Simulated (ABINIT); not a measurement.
# Short convergence ladders for a (001) slab of MgBr2 (cut from a parent of space group no. 164; 3 atoms in the cell)

```xyz
3
Lattice="3.8382 0.0000 0.0000 -1.9191 3.3240 0.0000 0.0000 0.0000 16.9745" Properties=species:S:1:pos:R:3 pbc="T T T"
Mg     0.0000     0.0000     8.4872
Br     0.0000     2.2160     9.9745
Br     1.9191     1.1080     7.0000
```

Base method: LDA (PW92), norm-conserving pseudopotentials (PseudoDojo nc-sr-04 LDA standard) (plane waves; ABINIT 10.0.3).

Base settings: pseudos = [Mg.upf, Br.upf]; ecut = 42 Ha; ixc = 7; occopt = 3; tsmear = 0.00183747 Ha; ngkpt = 3 3 1; nshiftk = 1; shiftk = 0 0 0; potentials = PseudoDojo nc-sr-04 LDA standard; nband = 17.

The count of work is k-points × plane waves × bands × iterations; it is no time. Core times come from one kind of shared machine, to one figure; runs under 30 s give none.

**The vacuum**

The mesh stays at the base's, so the ladder's end is converged at best in this setting alone.

Only quantities that move along the ladder and can be compared are tabulated; the gap is left out on so coarse a mesh.

| vacuum between outermost atoms (Å) | free energy less the last step's (meV/atom) | largest difference of a force vector from the last step's (eV/Å) |
|---|---|---|
| 3.0 | -60.54 | 0.050 |
| 5.0 | 0.12 | 0.002 |
| 14.0 | 0.00 | 0.000 |
| 30.0 | 0.00 | 0.000 |

Smallest vacuum between outermost atoms (Å) that holds the forces within 0.01 eV/Å of the last step, with all finer ones: 5.0; the step before is off by 0.050 eV/Å.

Smallest vacuum between outermost atoms (Å) that holds the free energy within 0.5 meV/atom of the last step, with all finer ones: 5.0; the step before is off by 61 meV/atom.

**The k-point mesh**

Only quantities that move along the ladder and can be compared are tabulated.

```csv
ngkpt,free energy less the last step's (meV/atom),largest difference of a force vector from the last step's (eV/Å),count of work / last,core time / last (rough)
2 2 1,253.28,0.230,0.042,0.09
3 3 1,32.42,0.033,0.13,0.2
5 5 1,0.89,0.002,0.21,0.2
14 14 1,0.00,0.000,1.0,1
```

Coarsest ngkpt that holds the forces within 0.01 eV/Å of the last step, with all finer ones: 5 5 1, at 0.21 of the last step's count of work and about 0.2 of the last step's time; the step before is off by 0.033 eV/Å.

Coarsest ngkpt that holds the free energy within 2 meV/atom of the last step, with all finer ones: 5 5 1, at 0.21 of the last step's count of work and about 0.2 of the last step's time; the step before is off by 32 meV/atom.

**The plane-wave cutoff**

The mesh stays at the base's, so the ladder's end is converged at best in this setting alone.

Only quantities that move along the ladder and can be compared are tabulated; the gap is left out on so coarse a mesh.

```csv
ecut,free energy less the last step's (meV/atom),largest difference of a force vector from the last step's (eV/Å),count of work / last
21 Ha,4045.51,0.030,0.12
29 Ha,268.61,0.007,0.19
42 Ha,0.54,0.000,0.35
84 Ha,0.00,0.000,1.0
```

Coarsest ecut that holds the forces within 0.02 eV/Å of the last step, with all finer ones: 29 Ha, at 0.19 of the last step's count of work; the step before is off by 0.030 eV/Å.

Coarsest ecut that holds the free energy within 2 meV/atom of the last step, with all finer ones: 42 Ha, at 0.35 of the last step's count of work; the step before is off by 270 meV/atom.

On the base run: the starting cell comes from a database of computed structures (which also holds hypothetical and non-ambient phases and stackings), without a prior relaxation at this level. The slab is cut from that crystal, and its faces are unrelaxed. Its lattice was rescaled by up to half a per cent. Spin polarisation is off, though cut faces can carry moments; a gap of a slab can lie between surface states.
